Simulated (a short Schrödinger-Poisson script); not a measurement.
Structure: gated Al0.25Ga0.75N/GaN polarisation-induced gas, at 77 K.

| layer | material | thickness (nm) | Na (cm⁻³) |
|---|---|---|---|
| 1 | Al0.25Ga0.75N | 10 | - |
| 2 | GaN | 6000 | 3e15 |

The device is made up for the run: typed textbook-type constants, with dimensions and the other settings drawn at random. Al0.25Ga0.75N: permittivity 9.35, conduction-band edge (eV) 0.336, gap (eV) 3.91, electron mass (mₑ) 0.23, Nv at 300 K (cm⁻³) 4.6e19. GaN: permittivity 9.5, conduction-band edge (eV) 0, gap (eV) 3.43, Nv at 300 K (cm⁻³) 4.6e19.

Channel valleys (confinement mass, in-plane density-of-states mass, number): Γ 0.2, 0.2, 1. At the gate the conduction-band edge of layer 1 lies 1.17 eV − eVg above the Fermi level of the channel; the field vanishes at the back. Sheet of polarisation charge: +1.2e13 e/cm² at 10 nm from the gate. The barrier under the gate holds no holes. Gaps are held at their typed values at every temperature. Mesh 0.08 nm at interfaces.

From a short Schrödinger-Poisson script (our own, NumPy): 1D Poisson equation in equilibrium, electrons quantum, Hartree plus LDA exchange-correlation (BenDaniel-Duke, 40 states a valley, the channel's in-plane mass for all, wave functions free to enter the barrier), parabolic valleys, classical holes, full ionisation, no traps, pinning or gate leakage.

The same stack at other levels of the model or other numerical settings:

```csv
run,sheet density of all electrons at Vg = 0.5 V (cm⁻²),sheet density of all electrons at Vg = -1 V (cm⁻²),capacitance at Vg = 0.5 V (μF/cm²),centroid of the channel electrons at Vg = 0.5 V (nm),rough cost against the base
base,8.60e12,1.69e12,0.765,1.59,about 1
"electrons treated as classical, Boltzmann",9.61e12,2.00e12,0.817,0.25,0.02
"electrons treated as classical, Fermi-Dirac",8.44e12,1.73e12,0.730,1.49,0.08
"electrons treated as quantum, Hartree",8.39e12,1.58e12,0.760,1.77,0.6
mesh six times as coarse,8.60e12,1.69e12,0.766,1.53,0.3
one subband a valley,8.59e12,1.69e12,0.762,1.50,0.3
```

The classical rows ignore confinement, and Boltzmann statistics overrate the density once the band edge passes the Fermi level.
